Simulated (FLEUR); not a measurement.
## A self-consistent single point of Lu2AlCo3 (R-3m, 6 atoms in the cell) with FLEUR

Method: PBEsol, all-electron FLAPW (FLEUR), scalar-relativistic valence run with FLEUR.

The input file:

Input of the input generator:

```
scf Lu2AlCo3
&input film=f /
4.9048055306 2.8317916018 7.1706221524
-4.9048055306 2.8317916018 7.1706221524
-0.0000000000 -5.6635807785 7.1706231101
1.0
1.0 1.0 1.0

6
71 0.3711530000 0.3711530000 0.3711530000
71 0.6288470000 0.6288470000 0.6288470000
13 -0.0000000000 -0.0000000000 -0.0000000000
27 0.5000000000 -0.0000000000 -0.0000000000
27 -0.0000000000 0.5000000000 -0.0000000000
27 -0.0000000000 -0.0000000000 0.5000000000

&comp jspins=1 /
&exco xctyp='PBEs' /
&kpt div1=6 div2=6 div3=6 gamma=t /
&end /
```

```xml
<?xml version="1.0" encoding="UTF-8" standalone="no"?>
<fleurInput fleurInputVersion="0.39">
   <comment>
      scf Lu2AlCo3                                                                                        
   </comment>
   <calculationSetup>
      <cutoffs Kmax="4.4" Gmax="13.2" GmaxXC="13.2" numbands="0"/>
      <scfLoop itmax="80" minDistance="0.00001" maxIterBroyd="15" imix="Anderson" alpha="0.05" precondParam="0.0" spinf="2.0"/>
      <coreElectrons ctail="T" frcor="F" kcrel="0" coretail_lmax="0"/>
      <xcFunctional name="PBEs" relativisticCorrections="F"/>
      <magnetism jspins="1"/>
      <soc l_soc="F" theta="0.0" phi="0.0" spav="F"/>
      <expertModes spex="0" secvar="F"/>
      <geometryOptimization l_f="T" forcealpha="1.0" forcemix="BFGS" epsdisp="0.00001" epsforce="0.00001"/>
      <ldaU l_linMix="F" mixParam="0.05" spinf="1.0"/>
   </calculationSetup>
   <cell>
      <bzIntegration valenceElectrons="98.0" mode="hist" fermiSmearingEnergy="0.00367493">
         <kPointListSelection listName="default-1"/>
         <!-- k-points included here -->
         <xi:include xmlns:xi="http://www.w3.org/2001/XInclude" href="kpts.xml"> </xi:include>
      </bzIntegration>
      <!-- symmetry operations included here -->
      <xi:include xmlns:xi="http://www.w3.org/2001/XInclude" href="sym.xml"> </xi:include>
      <bulkLattice scale="1.0">
         <bravaisMatrix>
            <row-1>    4.9048055306000000     2.8317916018000000     7.1706221524000000</row-1>
            <row-2>   -4.9048055306000000     2.8317916018000000     7.1706221524000000</row-2>
            <row-3>    0.0000000000000000    -5.6635807785000001     7.1706231101000002</row-3>
         </bravaisMatrix>
      </bulkLattice>
   </cell>
   <atomSpecies>
      <species name="Lutetium (Lu)" element="Lu" atomicNumber="71">
         <mtSphere radius="2.30" gridPoints="793" logIncrement="0.017"/>
         <atomicCutoffs lmax="10" lnonsphr="8"/>
         <electronConfig flipSpins="F">
            <coreConfig>(1s1/2) (2s1/2) (2p1/2) (2p3/2) (3s1/2) (3p1/2) (3p3/2) (4s1/2) (3d3/2) (3d5/2) (4p1/2) (4p3/2) (4d3/2) (4d5/2)</coreConfig>
            <valenceConfig>(5s1/2) (5p1/2) (5p3/2) (6s1/2) (4f5/2) (4f7/2) (5d3/2) (5d5/2)</valenceConfig>
            <stateOccupation state="(5d3/2)" spinUp="0.2" spinDown="0.2"/>
            <stateOccupation state="(5d5/2)" spinUp="0.3" spinDown="0.3"/>
         </electronConfig>
         <energyParameters s="6" p="6" d="5" f="4"/>
         <lo type="SCLO" l="0" n="5" eDeriv="0"/>
         <lo type="SCLO" l="1" n="5" eDeriv="0"/>
      </species>
      <species name="Aluminum (Al)" element="Al" atomicNumber="13">
         <mtSphere radius="1.68" gridPoints="583" logIncrement="0.019"/>
         <atomicCutoffs lmax="6" lnonsphr="4"/>
         <electronConfig flipSpins="F">
            <coreConfig>(1s1/2) (2s1/2) (2p1/2) (2p3/2)</coreConfig>
            <valenceConfig>(3s1/2) (3p1/2) (3p3/2)</valenceConfig>
            <stateOccupation state="(3p1/2)" spinUp="0.1666666666667" spinDown="0.1666666666667"/>
            <stateOccupation state="(3p3/2)" spinUp="0.3333333333333" spinDown="0.3333333333333"/>
         </electronConfig>
         <energyParameters s="3" p="3" d="3" f="4"/>
      </species>
      <species name="Cobalt (Co)" element="Co" atomicNumber="27">
         <mtSphere radius="2.29" gridPoints="791" logIncrement="0.015"/>
         <atomicCutoffs lmax="8" lnonsphr="6"/>
         <electronConfig flipSpins="F">
            <coreConfig>(1s1/2) (2s1/2) (2p1/2) (2p3/2) (3s1/2)</coreConfig>
            <valenceConfig>(3p1/2) (3p3/2) (4s1/2) (3d3/2) (3d5/2)</valenceConfig>
            <stateOccupation state="(3d3/2)" spinUp="1.4" spinDown="1.4"/>
            <stateOccupation state="(3d5/2)" spinUp="2.1" spinDown="2.1"/>
         </electronConfig>
         <energyParameters s="4" p="4" d="3" f="4"/>
         <lo type="SCLO" l="1" n="3" eDeriv="0"/>
      </species>
   </atomSpecies>
   <atomGroups>
      <atomGroup species="Lutetium (Lu)">
         <relPos label="                   1">.3711530000 .3711530000 .3711530000</relPos>
         <relPos label="                   2">-.3711530000 -.3711530000 -.3711530000</relPos>
         <force calculate="T" relaxXYZ="TTT"/>
      </atomGroup>
      <atomGroup species="Aluminum (Al)">
         <relPos label="                   3">.0000000000 .0000000000 .0000000000</relPos>
         <force calculate="T" relaxXYZ="TTT"/>
      </atomGroup>
      <atomGroup species="Cobalt (Co)">
         <relPos label="                   4">1.000/2.000 .0000000000 .0000000000</relPos>
         <relPos label="                   5">.0000000000 1.000/2.000 .0000000000</relPos>
         <relPos label="                   6">.0000000000 .0000000000 1.000/2.000</relPos>
         <force calculate="T" relaxXYZ="TTT"/>
      </atomGroup>
   </atomGroups>
   <output dos="F" band="F" slice="F">
      <checks vchk="F" cdinf="F"/>
      <bandDOS minEnergy="-.5*Htr" maxEnergy="0.5*Htr" sigma="0.015" storeEVData="T"/>
      <vacuumDOS vacdos="F" integ="F" star="F" nstars="0" locx1="0.0" locy1="0.0" locx2="0.0" locy2="0.0" nstm="0" tworkf="0.0"/>
      <unfoldingBand unfoldBand="F" supercellX="1" supercellY="1" supercellZ="1"/>
      <plotting iplot="0" polar="F">
         <plot TwoD="T" vec1="  1.0  0.0  0.0" vec2="  0.0  1.0  0.0" vec3="  0.0  0.0  1.0" zero="  0.0  0.0  0.0" file="plot"/>
      </plotting>
      <chargeDensitySlicing numkpt="0" minEigenval="0.0" maxEigenval="0.0" nnne="0" pallst="F"/>
      <specialOutput eonly="F"/>
      <magneticCircularDichroism mcd="F" energyLo="-10.0" energyUp="0.0"/>
   </output>
  <!-- We include the file relax.xml here to enable relaxations (see documentation) -->
  <xi:include xmlns:xi="http://www.w3.org/2001/XInclude" href="relax.xml"> <xi:fallback/> </xi:include>
</fleurInput>
```

Output (repeated stretches shortened):

```
      Welcome to FLEUR        (www.flapw.de)
      MaX-Release 8.1          (www.max-centre.eu)

 ========== k-point set info ==========
 Selected k-point list: default-1
 k-point list type: mesh
 6 x 6 x 6
 Number of k points: 32

 ------------Calculation Setup---------------------------
           1           2           4           8          16          32
 Number of basis functions:          911
 Iteration:     1   Distance:      29.00407617 me/bohr^3
 Iteration:     2   Distance:      14.28991246 me/bohr^3
 Iteration:     3   Distance:      10.77499211 me/bohr^3
 Iteration:     4   Distance:       7.89957565 me/bohr^3
 Iteration:     5   Distance:       5.74202721 me/bohr^3
 Iteration:     6   Distance:       3.51050721 me/bohr^3
   [... 12 lines left out ...]
 Iteration:    19   Distance:       0.00019468 me/bohr^3
 Iteration:    20   Distance:       0.00007154 me/bohr^3
 Iteration:    21   Distance:       0.00005698 me/bohr^3
 Iteration:    22   Distance:       0.00001015 me/bohr^3
 Iteration:    23   Distance:       0.00000489 me/bohr^3
 Reset of history

 Run finished successfully
 Stop message:
   Structural relaxation: new displacements generated

[file out, last iteration]
             iter=     24
          p o t e n t i a l   g e n e r a t o r
[...]
          integral of pseudo charge density inside the slab=        0.000000   0.000000
     coulomb potential in the interstitial region:
          density-coulomb potential integrals
          total density-coulomb potenti   -56267.9321902123
          density-effective potential integrals for spin  1
          total density-effective poten   -5.7305859365E+04
          charge density-energy density integrals
          total charge density-energy d   -7.8926054917E+02
 Updated energy parameters for spin:           1
  Atom    1 6s branch from -1.54 to  3.18 htr. ; e_l =  0.2151
  Atom    1 6p branch from -0.33 to  4.25 htr. ; e_l =  0.3392
  Atom    1 5d branch from -6.42 to  1.35 htr. ; e_l =  0.3807
  Atom    1 4f branch from -9.99 to  0.28 htr. ; e_l =  0.2755
  Atom    1 5s branch from-17.19 to -1.54 htr. ; e_l(l -1.6252
  Atom    1 5p branch from-12.51 to -0.33 htr. ; e_l(l -0.5698
  Atom    2 3s branch from -3.27 to  3.64 htr. ; e_l = -0.0359
  Atom    2 3p branch from -1.85 to  3.96 htr. ; e_l =  0.0921
  Atom    2 3d branch from -9.99 to  3.60 htr. ; e_l =  0.2530
  Atom    2 4f branch from -9.99 to  6.99 htr. ; e_l =  0.4147
  Atom    3 4s branch from -3.04 to  1.87 htr. ; e_l =  0.2716
  Atom    3 4p branch from -1.69 to  2.46 htr. ; e_l =  0.4074
  Atom    3 3d branch from -9.99 to  0.49 htr. ; e_l =  0.3676
  Atom    3 4f branch from -9.99 to  3.68 htr. ; e_l =  0.7238
  Atom    3 3p branch from-27.57 to -1.69 htr. ; e_l(l -1.7038
[...]
 fermi energy and band-weighting factors:
at   0.00000   0.00000   0.00000   k-weight:    0.004630
   75 eigenvalues :
   -1.709112   -1.705360   -1.705360   -1.702464   -1.702464   -1.701778   -1.701029   -1.700625
   -1.700625   -1.626292   -1.622670   -0.559988   -0.555562   -0.555562   -0.542783   -0.542783
   -0.539953    0.095998    0.247810    0.249198    0.250321    0.250321    0.250926    0.250926
   [... 7 lines left out ...]
   [... 2 blocks of this kind left out ...]

[...]
FERMIE:
          first approx. to ef    (T=0)  :   0.410250 htr   (energy of the highest occ. eigenvalue)
          number of occ. states  (T=0)  :       1569
          first approx. to seigv (T=0)  : -24.606631 htr
          sum of weights of occ. states :  49.037037
          sum of semicore charge        :   0.000000 e
FERHIS:  Fermi-Energy by histogram:
          bandgap                     :   0.000172 htr
          charge neutrality (T=0)     :   0.074074    (zero if the highest occ. eigenvalue is "entirely" occupied)
     EF_NEWTON:  Adjust Fermi-Energy by Newton-Method.
               Number of iterations needed  :   3
               The error in the weight is   : -0.46031E-10
               The error in ef is           :  0.61587E-12 htr
     -->  new fermi energy            :   0.410412 htr
          valence charge              :  98.000000 e
          actual charge blw ef-8kt    :  90.731481 e
          actual charge blw ef+8kt    :  98.000000 e
          number of occ. states       :      1623
          sum of the valence weights  :   49.000000
          entropy         :   1.897097 *kb htr/K =   0.00001 htr/K
          sum of val. single particle energies:       -24.6332826782 htr
 Direct bandgap for spin            1 :    3.9813132851906352E-003  Htr
 at k-point           25  with k-vector   0.16666666666666666       0.50000000000000000       0.83333333333333337
          valence density: spin= 1
[...]
     l-like charge
     atom     s        p        d        f        total
 -->  1    2.13867  5.77782  0.63023 13.85530   22.40430
 -->  2    0.25182  0.24845  0.03599  0.00231    0.53889
 -->  3    0.43662  6.36027  7.27084  0.01330   14.08413
          total charge for spin  1=   98.000000
          interst. charge =      10.400124
          mt charge=             22.404297    0.538886   14.084132
          total charge  =   98.000000
          z= 71.     r(1)=  0.326879E-05     dx= 0.017000     m.t.index= 793
               n    l     j    energy       weight
               1.   0.   0.5-2319.7786      2.0000
               2.   0.   0.5 -394.1496      2.0000
               2.   1.   0.5 -376.1753      2.0000
   [... 11 lines left out ...]
          atom type    1  (spin 1)
          kinetic energy=  0.157565236799E+05     sum of the eigenvalues= -0.889841134631E+04
          0.00002618  electrons lost from core.
   [... 2 blocks of this kind left out ...]

          total charge for spin  1=  236.000000
          interst. charge =      10.453543
          mt charge=             68.404273   10.487719   26.083397
          total charge  =  236.000000
          zc=   236.000000     qfix=    1.000000
     t o t a l  e n e r g y
          sum of eigenvalues =            -20325.4093278049
          density-coulomb potential int   -56267.9321902123
          density-effective potential i   -57305.8593653771
          charge density-ex.-corr.energ     -789.2605491663
          el.-nucl. inter. diff. m.t.      36203.4693205274
          Madelung term for atom type:       -95.9692296773
          el.-nucl. inter. diff. m.t.        284.2681629050
          Madelung term for atom type:        -9.8503942274
          el.-nucl. inter. diff. m.t.       5003.6915536594
          Madelung term for atom type:       -32.5600244074
 ---->    total energy=                   -33572.5852921042 htr
 ---->    (input%tkb*entropy) TS=              0.0069716994 htr
 ---->    free energy=                    -33572.5922638036 htr
      extrapolation for T->0
 ---->    total electron energy=          -33572.5887779539 htr
 ***** TOTAL FORCES ON ATOMS *****
 TOTAL FORCE FOR ATOM TYPE=  1  X=  0.000   Y=  0.000   Z=  7.984
                       FX_TOT= 0.000000 FY_TOT= 0.000000 FZ_TOT= 0.002918
 TOTAL FORCE FOR ATOM TYPE=  2  X=  0.000   Y=  0.000   Z=  0.000
                       FX_TOT= 0.000000 FY_TOT= 0.000000 FZ_TOT= 0.000000
 TOTAL FORCE FOR ATOM TYPE=  3  X=  2.452   Y=  1.416   Z=  3.585
                       FX_TOT= 0.000000 FY_TOT= 0.000000 FZ_TOT= 0.000000
```

The run converged in 23 iterations. FLEUR gives forces in its relaxation mode, with a further iteration, so its stop message speaks of a relaxation.

The starting cell comes from a database of computed structures (which also holds hypothetical and non-ambient phases and stackings), without a prior relaxation at this level. Its lattice was rescaled by a random factor within 2.5 % of one. Spin-orbit coupling is off. Spin polarisation is off. Values depend on the basis (sphere radii, cutoffs, local orbitals), which need not be converged. The log's line on a gap gives a spacing of levels on this mesh, which the program prints for metals too.

Cost on one core of a shared machine: roughly 7 min.
